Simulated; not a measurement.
An input for the program (PBEsol) and the part of its output that reports the quasi-harmonic study. Lengths are of the primitive cell. At this level the gap is small or closed, and a narrow smearing was used. Dynamical quadrupoles are not included in the interpolation of the phonons between the solved wave vectors. Spin-orbit coupling is not included. The pressure is 5 GPa. The structure is zincblende InSb, held there although real InSb has turned into a denser, metallic phase by that pressure, so the results are those of a metastable crystal.

Input:
```yaml
crystal:
  lattice:
    - [0.0, 3.1598669232, 3.1598669232]
    - [3.1598669232, 0.0, 3.1598669232]
    - [3.1598669232, 3.1598669232, 0.0]
  atoms:
    - { symbol: Sb, position: [0.25, 0.25, 0.25] }
    - { symbol: In, position: [0.0, 0.0, 0.0] }
kpoints:
  mp_grid: { grid: [10, 10, 10] }
hamiltonian:
  xc: pbesol
  pseudopotentials: { kind: paw }
scf:
  occupations: { method: fermi_dirac, width: 0.03 }
phonons:
  method: dfpt
  qmesh: [5, 5, 5]
  temperatures: { t_max: 1000, t_step: 25 }
  thermal_expansion: { pressure: 5 }
checkpoint:
  write: run
```

```
--- Thermal expansion: 11 cells in 4 rounds, 5 GPa ---
  no lower state was reached at cell 4
  without vibrations: a 4.46796, b 4.46796, c 4.46796 Å, V 63.0683 Å³, B 65.42 GPa
  at 0 K: a 4.47067, b 4.47067, c 4.47067 Å, V 63.1832 Å³, B 64.73 GPa
  zero-point expansion: a +0.061, b +0.061, c +0.061, V +0.182 %
      T/K        a/Å        b/Å        c/Å       V/Å³ | expansion of a, b, c, V (1e-6/K)   | that of V in the mean from 25 °C | C_P, C_V (J/mol K of the cell) | B_T, B_S (GPa)
     0.00    4.47067    4.47067    4.47067    63.1832 |    0.00    0.00    0.00    0.00 |  -10.61 |     0.000     0.000 |    64.73    64.73
   100.00    4.46853    4.46853    4.46853    63.0928 |   -4.10   -4.10   -4.10  -12.29 |   -8.72 |    36.681    36.646 |    62.65    62.72
   200.00    4.46710    4.46710    4.46710    63.0321 |   -2.72   -2.72   -2.72   -8.16 |   -7.77 |    45.747    45.716 |    59.94    59.98
   298.15    4.46596    4.46596    4.46596    62.9840 |   -2.53   -2.53   -2.53   -7.60 |       - |    47.953    47.916 |    57.15    57.20
   375.00    4.46509    4.46509    4.46509    62.9469 |   -2.59   -2.59   -2.59   -7.78 |   -7.66 |    48.668    48.620 |    54.90    54.95
   475.00    4.46389    4.46389    4.46389    62.8963 |   -2.79   -2.79   -2.79   -8.38 |   -7.88 |    49.155    49.089 |    51.87    51.94
   575.00    4.46258    4.46258    4.46258    62.8409 |   -3.10   -3.10   -3.10   -9.29 |   -8.21 |    49.434    49.342 |    48.70    48.79
  the static fit leaves 0.001 meV an atom of the energies and, of the stresses, 0.001 GPa of each cell's largest along a strain (root mean squares over the cells), whose Pulay part it has at -0.011 GPa
  vibrations' free energy: its fit leaves 0.0017 meV an atom at the most
  the electrons' free energy at temperature is in it; its fit leaves 0.0009 meV an atom at the most
  free energies summed between the sampled wave vectors
  estimated error of the fitted expansion in any direction: up to 3.596e-6/K, at 1000 K (an estimate, not a bound: it was exceeded on models of known expansion)
  by sums over the sampled wave vectors an expansion of the volume parts by up to 42.82e-6/K
  by a static energy of one degree less an expansion of the volume parts by up to 0.00e-6/K
  the FFT grids of the static calculations differ: 32 × 32 × 32, 36 × 36 × 36
  band gaps on the cells' k-points are 0.000 to 0.340 eV
```

Warnings of the run: phonon_interpolation_lacks_quadrupole_term, thermal_expansion_settings.

Cost: about 6 core-hours (a rough figure).

The size of the negative expansion is not settled: summing over the sampled wave vectors alone, in place of interpolating between them, changes it by up to 42.82e-6/K over the run's range to 1000 K, more than any expansion listed.

The PAW data sets were generated under PBE and serve the other functionals too.

The program is a code for electronic structure.
